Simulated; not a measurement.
Response to strain in HgSe

Start from HgSe in the zinc blende structure (space group F-43m, No. 216; a = 6.260 Å). Axes: x, y, z lie along the cube axes.

Strains are applied to the cell and any free atomic positions relax; under biaxial strain the out-of-plane vector relaxes too; under stress the whole cell relaxes.

All numbers come from PBE, without spin-orbit coupling.

Notes on the quantities. pressure: mean of the normal stresses, compression positive; energy relative to the base: free energy F.

| variant | pressure | energy relative to the base | space group | shortest interatomic distance |
|---|---|---|---|---|
| base | 0.0 GPa | 0 meV/atom | F-43m (No. 216) | 2.711 Å |
| biaxial strain −3.14 %, plane normal [001], relaxed out of plane | 0.8 GPa | +7.2 meV/atom | I-4m2 (No. 119) | 2.696 Å |
| biaxial strain −2.80 %, plane normal [001], relaxed out of plane | 0.7 GPa | +5.7 meV/atom | I-4m2 (No. 119) | 2.697 Å |
| isotropic strain +2.47 % | -2.6 GPa | +20 meV/atom | F-43m (No. 216) | 2.778 Å |
| uniaxial strain ε_xx = −1.20 % | 0.5 GPa | +0.7 meV/atom | I-4m2 (No. 119) | 2.700 Å |
| uniaxial strain ε_yy = −0.91 % | 0.4 GPa | +0.4 meV/atom | I-4m2 (No. 119) | 2.702 Å |
| uniaxial strain ε_yy = −0.71 % | 0.3 GPa | +0.3 meV/atom | I-4m2 (No. 119) | 2.704 Å |
| uniaxial strain ε_zz = +3.72 % | -1.4 GPa | +6.7 meV/atom | I-4m2 (No. 119) | 2.745 Å |
| uniaxial stress, 3 GPa tension along x | – | +28 meV/atom | I-4m2 (No. 119) | 2.739 Å |
| uniaxial stress, 8 GPa compression along x | – | +0.301 eV/atom | I-4m2 (No. 119) | 2.736 Å |

Stability under load was not tested beyond the relaxation. All final runs are without spin polarisation. Under uniaxial stress, 8 GPa compression along x the cell changed shape so far that it is another structure.
